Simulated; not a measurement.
This concerns the energy of the reaction as written. Reaction: 1/4 cell B + 3/8 N2 (gas) → cell A. The sign is products less reactants.

Cell A: a slab of Ru (hcp, P6₃/mmc) cut along (0001), 6 atoms, hexagonal cell of 2.72 Å (6.4 Å²), symmetry P3m1 within 0.02 Å, 9.9 Å thick under 16 Å of vacuum, in-plane vectors held at the crystal's; planes from bottom to top: Ru × 5 | N, its two faces unlike (dipole correction applied); added, foreign or displaced atoms, above the top plane: N bound to 3 Ru at 1.96 Å; spin state with PBE: run without spin, k-point mesh 20×20×1.
```yaml
crystal:
  lattice:
    - [2.72180, 0.00000, 0.00000]
    - [1.36090, 2.35714, 0.00000]
    - [0.00000, 0.00000, 26.10536]
  atoms:
    - { symbol: Ru, position: [0.00000, 0.00000, 0.30944] }
    - { symbol: Ru, position: [0.66667, 0.66667, 0.38893] }
    - { symbol: Ru, position: [0.00000, 0.00000, 0.47099] }
    - { symbol: Ru, position: [0.66667, 0.66667, 0.55179] }
    - { symbol: Ru, position: [0.00000, 0.00000, 0.64314] }
    - { symbol: N, position: [0.33333, 0.33333, 0.68799] }
```

Cell B: a slab of Ru (hcp, P6₃/mmc) cut along (0001), 21 atoms, hexagonal cell of 5.44 Å (25.7 Å²), symmetry P3m1 within 0.02 Å, 9.5 Å thick under 17 Å of vacuum, in-plane vectors held at the crystal's; planes from bottom to top: Ru4 × 5 | N, its two faces unlike (dipole correction applied); added, foreign or displaced atoms, above the top plane: N bound to 3 Ru at 1.93 Å; spin state with PBE: run without spin, k-point mesh 10×10×1.
```yaml
crystal:
  lattice:
    - [5.44359, 0.00000, 0.00000]
    - [2.72180, 4.71429, 0.00000]
    - [0.00000, 0.00000, 26.10536]
  atoms:
    - { symbol: Ru, position: [0.99936, 0.99936, 0.31042] }
    - { symbol: Ru, position: [0.50128, 0.99936, 0.31042] }
    - { symbol: Ru, position: [0.99936, 0.50128, 0.31042] }
    - { symbol: Ru, position: [0.50000, 0.50000, 0.31059] }
    - { symbol: Ru, position: [0.83428, 0.33286, 0.38977] }
    - { symbol: Ru, position: [0.33286, 0.33286, 0.38977] }
    - { symbol: Ru, position: [0.83333, 0.83333, 0.38919] }
    - { symbol: Ru, position: [0.33286, 0.83428, 0.38977] }
    - { symbol: Ru, position: [0.00031, 0.00031, 0.47199] }
    - { symbol: Ru, position: [0.49938, 0.00031, 0.47199] }
    - { symbol: Ru, position: [0.00031, 0.49938, 0.47199] }
    - { symbol: Ru, position: [0.50000, 0.50000, 0.47219] }
    - { symbol: Ru, position: [0.83370, 0.33315, 0.55505] }
    - { symbol: Ru, position: [0.33315, 0.33315, 0.55505] }
    - { symbol: Ru, position: [0.83333, 0.83333, 0.55288] }
    - { symbol: Ru, position: [0.33315, 0.83370, 0.55505] }
    - { symbol: Ru, position: [0.99097, 0.99097, 0.63746] }
    - { symbol: Ru, position: [0.51806, 0.99097, 0.63746] }
    - { symbol: Ru, position: [0.99097, 0.51806, 0.63746] }
    - { symbol: Ru, position: [0.50000, 0.50000, 0.63397] }
    - { symbol: N, position: [0.16667, 0.16667, 0.67559] }
```

Reference: an isolated N2 molecule (singlet) in a box of 11 × 11 × 13 Å.

Plane-wave PAW calculations with the program, its PAW set soft_1, cutoff 420 eV, 500 eV for r2SCAN. The structures are at rest with PBE, within the held lattices; other levels are single points on them. Neutral cells; Fermi-Dirac smearing of at most 0.10 eV in the solids, energies taken to zero width. The lattices are those relaxed with PBE, so at other levels the solids can be strained, which adds to the spread. Larger cells are relaxed from a start prepared with the learned potential CHGNet till forces fall under 0.03 eV/Å, which some starts already meet. A dispersion term (D3(BJ), or D4 for r2SCAN) was computed beside these levels and is taken off wherever the name lacks it. Space groups of crystals are read within 0.01 Å. Nuclei at rest; no vibrational terms. Cells are local rest points, mostly with their start's symmetry. No Hubbard U is applied. Values are for these cell sizes. Cell A has symmetry P3m1 within 0.02 Å and got no random move, so less symmetric positions, which may lie lower, weren't tried. Cell B has symmetry P3m1 within 0.02 Å and got no random move, so less symmetric positions, which may lie lower, weren't tried.

**Question.** What value does r2SCAN give?

**Answer.** 0.63 eV, for 1/4 cell B + 3/8 N2 (gas) → cell A.

**Question.** List the value at the remaining levels and say how far they part.

**Answer.** 
```
Functional  value (eV)  less r2SCAN
----------  ----------  -----------
PBE               0.67         0.04
```

The levels shown span only 0.04 eV, too little to tell them apart.
